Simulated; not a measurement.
**CdF2: response to strain**

The parent structure is CdF₂ in the fluorite structure (space group Fm-3m, No. 225; a = 5.384 Å). Axes: x, y, z lie along the cube axes.

Strains are applied to the cell and any free atomic positions relax; under biaxial strain the out-of-plane vector relaxes too.

Level of theory: PBEsol (PAW, without spin-orbit coupling).

Notes on the quantities. energy relative to the base: free energy F.

```tsv
change	band gap	energy relative to the base	out-of-plane strain
base	2.94 eV	0 meV/atom	–
biaxial strain −3.00 %, plane normal [001], relaxed out of plane	2.98 eV	+15 meV/atom	+2.53 %
biaxial strain −1.50 %, plane normal [001], relaxed out of plane	2.98 eV	+3.6 meV/atom	+1.22 %
biaxial strain −1.00 %, plane normal [001], relaxed out of plane	2.97 eV	+1.6 meV/atom	+0.80 %
biaxial strain −0.50 %, plane normal [001], relaxed out of plane	2.96 eV	+0.4 meV/atom	+0.39 %
biaxial strain +0.50 %, plane normal [001], relaxed out of plane	2.92 eV	+0.4 meV/atom	-0.39 %
biaxial strain +1.00 %, plane normal [001], relaxed out of plane	2.89 eV	+1.6 meV/atom	-0.76 %
biaxial strain +1.50 %, plane normal [001], relaxed out of plane	2.85 eV	+3.5 meV/atom	-1.12 %
biaxial strain +2.00 %, plane normal [001], relaxed out of plane	2.81 eV	+6.2 meV/atom	-1.46 %
biaxial strain +2.50 %, plane normal [001], relaxed out of plane	2.77 eV	+9.7 meV/atom	-1.80 %
```

Gaps are read on the SCF mesh and a high-symmetry path. No phonon test of stability was made.
